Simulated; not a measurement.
A self-consistent single point of Ni2S2Tl (I4/mmm, 5 atoms in the cell) with the unnamed code.

Computed with PBEsol, harder PAW files (source: dft) made with PBE (plane waves; the unnamed code).

The change in words: lattice scaled by 1.015; basis.ecutwfc: 920 eV → 550 eV. Reference geometry:
```
Tl(NiS)2
1.0
   -1.91420     1.91420     6.44630
    1.91420    -1.91420     6.44630
    1.91420     1.91420    -6.44630
Ni S Tl
2 2 1
Direct
  0.75000   0.25000   0.50000
  0.25000   0.75000   0.50000
  0.36000   0.36000   0.00000
  0.64000   0.64000   0.00000
  0.00000   0.00000   0.00000
```
Moments meant for the start (each program seeds them in its own way; μB, in the order of the atoms Ni Ni S S Tl): 2.0 2.0 0.0 0.0 0.0.

Reference input (self-consistent single point, DFT, PBEsol, plane waves, harder PAW files (source: dft) made with PBE): basis.ecutwfc = 920 eV; kpoints.mp_grid.grid = 9 9 9; hamiltonian.xc = pbesol; hamiltonian.pseudopotentials = {kind: paw, source: dft}; magnetization.spin_polarized = true; scf.occupations.method = cold; scf.occupations.width = 0.1 eV. This run's input differs from it in these lines:

Unnamed-code input:
```diff
@@ -2,5 +2,5 @@
   lattice:
-    - [-1.91420200, 1.91420200, 6.44629600]
-    - [1.91420200, -1.91420200, 6.44629600]
-    - [1.91420200, 1.91420200, -6.44629600]
+    - [-1.94291500, 1.94291500, 6.54299000]
+    - [1.94291500, -1.94291500, 6.54299000]
+    - [1.94291500, 1.94291500, -6.54299000]
   atoms:
@@ -12,3 +12,3 @@
 basis:
-  ecutwfc: 920.0
+  ecutwfc: 550.0
 kpoints:
```

Output, abridged:

```
SCF iter   1: F=—  HF=-27781.811301 eV  |F-HF|=—  |Δ(HF+E_count)|=         —  Δρ=6.75e-2 (↑5.24e-2 ↓6.75e-2)  dr2=4.20e0  dr2_m=2.56e0  M=2.189 μB ∫|m|=2.229 μB  β_m=0.30  ethr=3.10e-3  ⟨swp⟩=8.7  Hψ=28034  notcnv=0  defer=6
Mixer restart at iter 1: flushing history
all-band conjugate gradients solve this SCF's bands
preconditioner: auto → Kerker (q_TF=auto, 2.570 Å⁻¹)
   [... lines left out ...]
SCF iter  16: F=—  HF=-27780.805046 eV  |F-HF|=—  |Δ(HF+E_count)|=   2.27e-7  S|Δr|=    0.00e0  Δρ=6.25e-6 (↑4.51e-6 ↓6.25e-6)  dr2=7.71e-8  dr2_m=1.83e-8  M=2.645 μB ∫|m|=2.725 μB  β_m=0.86  ethr=1.45e-10  ⟨swp⟩=12.2  Hψ=31163  notcnv=0
SCF iter  17: F=-27780.805046 eV  HF=-27780.805046 eV  |F-HF|=6.26e-8  |Δ(HF+E_count)|=   5.82e-9  S|Δr|=    0.00e0  Δρ=5.32e-6 (↑1.88e-6 ↓5.32e-6)  dr2=6.22e-8  dr2_m=3.58e-9  M=2.645 μB ∫|m|=2.726 μB  ethr=1.12e-10  ⟨swp⟩=4.0  Hψ=16509  notcnv=0
SCF 1 converged in 17 iterations: F = -27780.805046 eV  dr2 = 6.22e-8
Stability not checked (fill_not_monotonic)
Magnetization: 2.6451 μB (35.8225 up, 33.1775 down)
Absolute magnetization: 2.7210 μB (∫|ρ↑−ρ↓|, with the PAW one-centre terms)
Spin contamination: 0.0172 ħ² per cell (⟨S²⟩ above its minimum at these occupations)
Per-site moments (μB) at R_I (Å): [(1.0058743816604248, 0.997444913008918), (1.0058743816604245, 0.997444913008918), (0.22000316290097013, 0.997444913008918), (0.2200031629009701, 0.997444913008918), (0.026574130251080085, 1.3622619798767974)]
Free energy (F): -27780.805046 eV
Internal energy: -27780.800054 eV  (E = F + TS)
   [... lines left out ...]
Fermi energy:    9.834685 eV
   [... lines left out ...]
  atom   5  Tl    -0.00000000     0.00000000    -0.00000000
--- Stress (GPa, compression-positive) ---
      -11.333660      -0.000000      -0.000000
       -0.000000     -11.333660       0.000000
       -0.000000       0.000000      -9.611227
  P = ⅓ Tr σ = -10.7595 GPa (-107.595 kbar)
  The stress holds the Pulay correction. Without it, at fixed plane waves, as pw.x and ABINIT print it: P = -28.0497 GPa
```

The run converged in 17 iterations. Against the reference run the free energy goes up by 349 meV/atom, the pressure goes from -9.69 to -10.76 GPa, the largest force goes from 1.845 to 1.876 eV/Å and the size of the net moment goes from 0.39 to 0.53 μB/atom.

The starting cell comes from a database of published, mostly measured structures (it also holds non-ambient and calculated ones), without a prior relaxation at this level. Its lattice was rescaled by a random factor within 2.5 % of one. For this run, on top of that: lattice scaled by 1.015. The magnetic order is the one reached from the typed start; others were not searched systematically. Forces in this geometry exceed 1 eV/Å. The unnamed code's pressure includes its estimate of the finite-basis (Pulay) stress. Without the estimate this run gives -28.05 GPa. The cutoff lies below the one recommended for these files, and most of the rise in free energy is basis-set error from it, not the cost of stretching the lattice.

Cost on one core of a shared machine: roughly 40 s.
